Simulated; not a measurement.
## Band gap of TeO₂ (P4₁2₁2, No. 92) at several levels of theory

No measured value is used here.

```json
[
 {"level (code)": "LDA", "value (eV)": "3.01", "cell (Å³/atom)": "14.67"},
 {"level (code)": "PBEsol", "value (eV)": "3.02", "cell (Å³/atom)": "14.67"},
 {"level (code)": "r²SCAN+SOC", "value (eV)": "…", "cell (Å³/atom)": "14.67"},
 {"level (code)": "r²SCAN-D4", "value (eV)": "…", "cell (Å³/atom)": "14.72"},
 {"level (code)": "r²SCAN+rVV10", "value (eV)": "3.43", "cell (Å³/atom)": "14.57"},
 {"level (code)": "HSE06", "value (eV)": "4.19", "cell (Å³/atom)": "15.07"},
 {"level (code)": "PBE0", "value (eV)": "4.91", "cell (Å³/atom)": "15.07"},
 {"level (code)": "G0W0@PBEsol+SOC", "value (eV)": "4.26 ± 0.03", "cell (Å³/atom)": "14.67"}
]
```

Problem. Complete the blanks.

Solution. 
- r²SCAN+SOC, value (eV): 3.40 (indirect)
- r²SCAN-D4, value (eV): 3.45

Computed values are for a static lattice. Spin–orbit coupling is included only where a level's name says +SOC; with heavier elements it mostly lowers gaps and can invert bands.  A ± on a computed value is a rough bar: the spread of its extrapolation, a floor set from checks against published values, or a statistical error. r²SCAN-D4, HSE06, PBE0: the gap is read on the k mesh or supercell of the run alone and can be too large. Values are at the measured cell; r²SCAN-D4 at the level's own relaxed cell; r²SCAN+rVV10 at the level's own equilibrium cell; HSE06 at the r²SCAN cell; PBE0 at the r²SCAN cell. Cutoffs and k meshes differ between the levels. The program's density-functional and Hartree–Fock values are scalar-relativistic unless marked +SOC, with PAW data made under PBE.
